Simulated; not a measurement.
An input for the program (LDA) and the part of its output that reports the quasi-harmonic study. Lengths are of the primitive cell. Dynamical quadrupoles are not included, which affects long acoustic waves in this non-centrosymmetric crystal. The pressure is 15 GPa. The structure is held there; whether it is the stable one at that pressure was not tested.

Input:
```yaml
crystal:
  lattice:
    - [0.0, 2.5847518321, 2.5847518321]
    - [2.5847518321, 0.0, 2.5847518321]
    - [2.5847518321, 2.5847518321, 0.0]
  atoms:
    - { symbol: P, position: [0.25, 0.25, 0.25] }
    - { symbol: Ga, position: [0.0, 0.0, 0.0] }
kpoints:
  mp_grid: { grid: [10, 10, 10] }
hamiltonian:
  xc: lda
  pseudopotentials: { kind: paw }
scf:
  occupations: { method: fixed }
phonons:
  method: dfpt
  qmesh: [5, 5, 5]
  temperatures: { t_max: 1000, t_step: 25 }
  thermal_expansion: { pressure: 15 }
checkpoint:
  write: run
```

```
--- Thermal expansion: 10 cells in 3 rounds, 15 GPa ---
  no lower state was reached at cell 4
  without vibrations: a 3.65511, b 3.65511, c 3.65511 Å, V 34.5291 Å³, B 151.44 GPa
  at 0 K: a 3.65891, b 3.65891, c 3.65891 Å, V 34.6369 Å³, B 149.97 GPa
  zero-point expansion: a +0.104, b +0.104, c +0.104, V +0.312 %
      T/K        a/Å        b/Å        c/Å       V/Å³ | expansion of a, b, c, V (1e-6/K)   | that of V in the mean from 25 °C | C_P, C_V (J/mol K of the cell) | B_T, B_S (GPa)
     0.00    3.65891    3.65891    3.65891    34.6369 |    0.00    0.00    0.00    0.00 |   -1.20 |     0.000     0.000 |   149.97   149.97
   100.00    3.65853    3.65853    3.65853    34.6263 |   -1.40   -1.40   -1.40   -4.21 |   -0.27 |    19.893    19.888 |   149.42   149.46
   200.00    3.65829    3.65829    3.65829    34.6193 |    0.03    0.03    0.03    0.09 |    1.52 |    34.524    34.524 |   148.25   148.25
   298.15    3.65847    3.65847    3.65847    34.6245 |    0.88    0.88    0.88    2.64 |       - |    41.482    41.476 |   146.91   146.93
   375.00    3.65877    3.65877    3.65877    34.6330 |    1.24    1.24    1.24    3.71 |    3.22 |    44.229    44.214 |   145.83   145.88
   475.00    3.65928    3.65928    3.65928    34.6475 |    1.52    1.52    1.52    4.55 |    3.76 |    46.224    46.194 |   144.42   144.51
   575.00    3.65987    3.65987    3.65987    34.6642 |    1.69    1.69    1.69    5.07 |    4.15 |    47.353    47.309 |   143.00   143.13
   675.00    3.66051    3.66051    3.66051    34.6824 |    1.81    1.81    1.81    5.43 |    4.44 |    48.050    47.991 |   141.59   141.77
   775.00    3.66119    3.66119    3.66119    34.7018 |    1.90    1.90    1.90    5.71 |    4.68 |    48.511    48.437 |   140.19   140.40
   875.00    3.66190    3.66190    3.66190    34.7220 |    1.98    1.98    1.98    5.94 |    4.88 |    48.833    48.744 |   138.80   139.05
   975.00    3.66264    3.66264    3.66264    34.7430 |    2.05    2.05    2.05    6.14 |    5.06 |    49.069    48.963 |   137.42   137.71
  1000.00    3.66283    3.66283    3.66283    34.7483 |    2.06    2.06    2.06    6.18 |    5.10 |    49.118    49.008 |   137.08   137.38
  the static fit leaves 0.001 meV an atom of the energies and, of the stresses, 0.000 GPa of each cell's largest along a strain (root mean squares over the cells), whose Pulay part it has at -0.015 GPa
  vibrations' free energy: its fit passes through its cells
  the electrons' free energy at temperature is not in it: every band gap is over 1.03 eV
  free energies summed between the sampled wave vectors
  estimated error of the fitted expansion in any direction: up to 0.011e-6/K, at 1000 K, with few degrees of freedom (an estimate, not a bound: it was exceeded on models of known expansion)
  by sums over the sampled wave vectors an expansion of the volume parts by up to 0.76e-6/K
  by a static energy of one degree less an expansion of the volume parts by up to 0.00e-6/K
  band gaps on the cells' k-points are 1.061 to 1.216 eV
```

Warnings of the run: phonon_interpolation_lacks_quadrupole_term, thermal_expansion_settings.

Cost: roughly 50 core-minutes.

No phase change or melting is allowed for: the numbers belong to this structure as given.

The program is an electronic-structure code.
